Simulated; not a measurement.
## Amorphous In24O39Sb2

A CHGNet melt-quench gave the starting glass, which DFT then relaxed. O atoms were pushed apart under 1.9 Å during the dynamics, to hinder bonds among them. The hot cell started wider than the set density and was brought back towards it in steps. It is the lowest in DFT energy of 2 quenches. It is a model cell: composition and starting density were chosen by hand, and all elements were melted together. No dispersion term was used.

All values below come from PBE, scalar-relativistic without spin-orbit coupling (plane waves to 420 eV, PAW). Geometry, pressure, stress and energy are those of the PBE run. Its sampling: a 2×2×2 Γ-centred mesh; Fermi-Dirac width 0.02 eV; no spin polarisation. The levels at the Fermi energy are partly filled. A closed spacing in one fast-quenched cell at PBE doesn't show the material to be a metal.

- Number of atoms in the cell: 65
- Density (held, not predicted): 6.42 g/cm^3
- Volume per atom: 97.2 bohr^3
- Pressure on a 2×2×2 Γ-centred mesh: -1.69 GPa
- Largest force and stress component on that mesh (the relaxation ran on the zone centre alone): 0.10 eV/Å and 1.8 GPa
- Gap on a 2×2×2 Γ-centred mesh (PBE): within the smearing (under twice its width)

Neighbours within In-In 3.12 Å, In-O 2.74 Å, In-Sb 3.09 Å, O-O 1.58 Å, O-Sb 2.46 Å, Sb-Sb 3.25 Å count as bonded. Two cations that share two anions don't count as bonded, nor two that share one unless they lie closer than In-In 3.04 Å, In-Sb 3.01 Å, Sb-Sb 2.97 Å.

| Item | Value |
|---|---|
| Mean coordination of In by anions | 5.46 (1 with 4, 12 with 5, 10 with 6, 1 with 7) |
| Mean coordination of O | 3.62 (15 with 3, 24 with 4) |
| Mean coordination of Sb by anions | 5.00 (1 with 4, 1 with 6) |
| Mean In-O bond | 2.239 Å (spread 0.134 Å, 131 counted) |
| Mean O-Sb bond | 2.096 Å (spread 0.106 Å, 10 counted) |

Its density started from a set value of 6.42 g/cm³. The simulated quench (nominally 330 K/ps over its main leg) is rapid and tends to freeze in more defects than a deposited or slowly cooled glass has. A cell of this size samples the disorder only roughly. The volume was held where the preparation left it and the shape relaxed, at a PBE pressure of -1.7 GPa (tension). Stress components on the final sampling reach 1.8 GPa.
